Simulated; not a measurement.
# Step by step: formation energy of MgB4 (Pnma) from the elements

Subject: the formation energy of MgB4 (Pnma) from the elements. Reaction: 4 B (R-3m) + Mg (hcp) → MgB4 (Pnma). Negative: the products are lower in energy. The value is per atom of the solid.

MgB4 (Pnma), 20 atoms in the cell. Conventional cell: a = 5.484 Å, b = 4.397 Å, c = 7.424 Å, α = β = γ = 90.00°.

The program with PAW potentials; structures come from PBE relaxations, nuclei static, no net charge. The program runs with its default PAW set. Other levels take these structures. The lattices are those relaxed with PBE, so at other levels the solids can be strained, which adds to the spread. Larger cells are relaxed from a start prepared with the learned potential CHGNet, on a coarser mesh till forces fall under 0.03 eV/Å, which some starts already meet. A dispersion term (D3(BJ), or D4 for r2SCAN) was computed beside these levels and is taken off wherever the name lacks it.

Total energies of the cells in eV, at zero smearing width. They compare only within one column; the weights balance every element.

```csv
cell,atoms,weight,PBE,LDA
MgB4 (Pnma),20,+1,-10192.63570,-10005.62903
B (R-3m),12,−4/3,-1870.97243,-1797.20532
Mg (hcp),2,−2,-3847.60604,-3803.18790
```

PBE: (-10192.63570) − 4/3 × (-1870.97243) − 2 × (-3847.60604) = -2.794 eV; dividing by 20 atoms gives -0.14 eV/atom.

LDA: (-10005.62903) − 4/3 × (-1797.20532) − 2 × (-3803.18790) = -2.979 eV; dividing by 20 atoms gives -0.15 eV/atom.

What follows from the PBE value: A formula unit of MgB4 has 5 atoms, so it forms with -0.1397 × 5 = -0.698 eV, or -67.3 kJ/mol at 96.485 kJ/mol per eV.
